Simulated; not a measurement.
The starting structures come from a database of crystals and need not be the phases stable at ambient conditions.

 Where the default PAW files enter, the runs use the earlier of the program's two default sets.

By PBEsol, the system below comes out a metal.

A figure of merit of an interconnect metal is its ballistic conductance per area.

```yaml
crystal:
  lattice:
    - [2.82510, 0.00000, 0.00000]
    - [0.00000, 12.60137, 0.00000]
    - [1.41255, 0.00000, 2.37321]
  atoms:
    - { symbol: Al, position: [0.66667, 0.75000, 0.66667] }
    - { symbol: Al, position: [0.33333, 0.25000, 0.33333] }
    - { symbol: Cr, position: [0.33333, 0.58506, 0.33333] }
    - { symbol: Cr, position: [0.66667, 0.41494, 0.66667] }
    - { symbol: Cr, position: [0.66667, 0.08506, 0.66667] }
    - { symbol: Cr, position: [0.33333, 0.91494, 0.33333] }
    - { symbol: C, position: [0.00000, 0.50000, 0.00000] }
    - { symbol: C, position: [0.00000, 0.00000, 0.00000] }
```

Space group of this cell: Cmcm. The cell is strained (lengths along the current scaled by 0.97, ions clamped); by PBEsol its mean pressure is 4.6 GPa.

The current flows along the normal of the first two printed cell vectors. The run is non-magnetic (no moments on Cr) and without spin-orbit coupling; the value is a mean over 0.1 eV about the Fermi level.

Estimate the ballistic conductance per area that PBEsol returns for this system.

0.89 × 10¹⁵ S/m² for both spins.
